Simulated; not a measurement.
**TiO2: response to strain**

Take TiO2 in the anatase structure (space group I4_1/amd, No. 141; a = 3.739 Å, c = 9.455 Å) as the base.

Strains are applied to the cell and any free atomic positions relax.

Level of theory: LDA/PAW, spin-orbit coupling left out.

Candidates:
(a) isotropic strain +1.80 %
(b) isotropic strain +1.20 %
(c) isotropic strain +0.60 %

Notes on the quantities. energy relative to the base: free energy F.

Q: Order them by energy relative to the base, lowest first.

A: (c) isotropic strain +0.60 % (+2.4 meV/atom), (b) isotropic strain +1.20 % (+9.2 meV/atom), (a) isotropic strain +1.80 % (+20 meV/atom)

Whether these cells are dynamically stable was not tested. All final runs are without spin polarisation.
